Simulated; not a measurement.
**NiGe (0 0 1) on Si0.875Ge0.125, ordered (0 0 1), B on 4 of 4 substrate sites at each interface (film strained to the substrate, started from cuts of the bulks and a machine-learned relaxation; slabs Ge4Si32B8 and Ni18Ge24, which can lie off the formulas)**

A periodic stack without vacuum, NiGe (0 0 1) on Si0.875Ge0.125, ordered (0 0 1), B on 4 of 4 substrate sites at each interface (film strained to the substrate, started from cuts of the bulks and a machine-learned relaxation; slabs Ge4Si32B8 and Ni18Ge24, which can lie off the formulas): substrate slab Ge4Si32B8, film Ni18Ge24, surface cells [[0, -1], [2, -1]] and [[1, 0], [1, 3]], film strained by +2.0 and +5.2 %, outermost planes Si/Si and Ge/Ge as cut, which need not be the usual terminations and can put a slab off its formula.

The start was prepared with a machine-learned potential, and the result is one local minimum, with the in-plane cell held and forces under 0.04 eV/Å; the film can end far from its bulk form.

The numbers are results of PBE (plane waves to 420 eV, PAW), not measurements. Scalar-relativistic, without spin–orbit coupling; the runs are not spin-polarised; PBE gaps are too small against experiment. Its k-point mesh 5×3×1, Fermi–Dirac width 0.05 eV.

```
Property                                                                                   Result
--------------------------------------------------------------------------------  ---------------
interface area                                                                            60.5 Å²
period                                                                                    24.21 Å
heights between the nearest atoms of the two slabs at the two interfaces          0.10 and 0.10 Å
B–Ge contacts across the interfaces within 1.22 times the sum of covalent radii   18, mean 2.11 Å
B–Ni contacts across the interfaces within 1.22 times the sum of covalent radii    4, mean 2.44 Å
Ge–Si contacts across the interfaces within 1.22 times the sum of covalent radii   2, mean 2.41 Å
```

```xyz
86
Lattice="5.5003 0.0000 0.0001 5.5003 10.9845 0.6019 0.0016 5.0416 24.5264" Properties=species:S:1:pos:R:3 pbc="T T T"
Ge     5.1166    11.5094     4.7497
Ge     5.1310     6.0443     4.6192
Si     2.3932     3.2770     4.5054
Si     7.8387     8.8324     4.6314
B      3.8159     2.4686     0.6502
B      3.6989     7.1459     0.9695
B      6.6666     4.8052     0.6891
B      6.9596    11.3837     0.4252
Si     8.0335    12.0214     2.0231
Si     2.2993     6.0189     1.8859
Si     5.2212     3.5798     1.6792
Si     4.7881     8.5512     1.9175
Si     1.0693     2.0787     2.9797
Si     6.4716     7.4734     3.2351
Si     3.7380     4.6998     3.2163
Si     9.1749    10.2477     3.2375
Ge     5.0934    11.1823    10.4352
Ge     5.1425     5.7519     9.9602
Si     2.3782     2.9864     9.8209
Si     7.8672     8.5041    10.2930
Si     3.7470     1.7874     5.7193
Si     3.7028     7.4054     5.9984
Si     6.5215     4.5785     5.9313
Si     6.4907    10.0785     6.1344
Si     7.8575    11.3439     7.6100
Si     2.3762     5.9389     7.3109
Si     5.1256     3.0943     7.1427
Si     5.1050     8.6689     7.4456
Si     0.9843     1.6560     8.4520
Si     6.5266     7.2731     8.7384
Si     3.7398     4.4247     8.5220
Si     9.2108     9.9043     8.9222
Si     9.1828    12.5885    11.8139
Si     3.7790     6.9955    11.4802
Si     1.0294     4.2858    11.2361
Si     6.4770     9.7277    11.8191
Si     7.5388    11.4637    13.1366
Si     2.4683     5.4519    12.7731
Si     5.0458     3.0139    12.5686
Si     5.2821     7.9936    13.0329
B      6.4404    12.8625    14.0867
B      6.5636     6.5601    13.8039
B      3.9201     4.2370    13.7622
B      4.2127     8.6376    14.6335
Ni     4.1182     7.1660    16.5040
Ni     3.9845    11.2162    17.0565
Ni     9.4908    14.1772    16.6429
Ni     6.6344     6.5003    16.5819
Ni     6.9369    10.5549    16.9751
Ni     6.7016    14.7308    17.1151
Ge     5.3255     7.1023    18.6293
Ge     5.4860    10.7058    18.8714
Ge    10.5745    14.3677    18.8441
Ge     3.1267     8.9752    17.8147
Ge     7.8361    12.6995    17.8054
Ge     3.0472     5.1760    17.2567
Ge     5.7646     8.8307    16.0627
Ge     5.6406    12.4776    15.9843
Ge     5.2146     5.2762    15.0913
Ge     2.5092     7.5224    14.8911
Ge     8.5931    10.3831    15.0175
Ge     2.2358     3.1835    14.4302
Ni     3.8865     7.5718    22.3957
Ni     3.9508    10.3262    22.4647
Ni     9.6853    14.5055    22.6087
Ni     4.0379     8.9851    20.0785
Ni     9.4402    12.2924    19.6503
Ni     4.0805     5.2279    19.5643
Ni     6.8309     8.8475    19.4156
Ni     6.6887    12.7685    19.9333
Ni     1.2875     5.0934    18.9001
Ni     6.8708     6.9125    22.4754
Ni     6.7445    10.8814    22.9390
Ni     6.7348    13.8440    22.5295
Ge     5.2623     6.5558    24.0871
Ge     4.9853    10.8856    24.5442
Ge    11.3389    14.6817    24.5647
Ge     2.4692     8.7966    23.8935
Ge     8.3899    12.5850    23.6053
Ge     3.0126     5.2452    22.9189
Ge     5.7984     8.9011    21.7220
Ge     5.0863    12.3600    21.7791
Ge     5.8761     5.1023    21.1659
Ge     2.5748     6.9741    20.3494
Ge     7.8235    10.6929    20.7376
Ge     8.2329    14.3575    20.7127
```
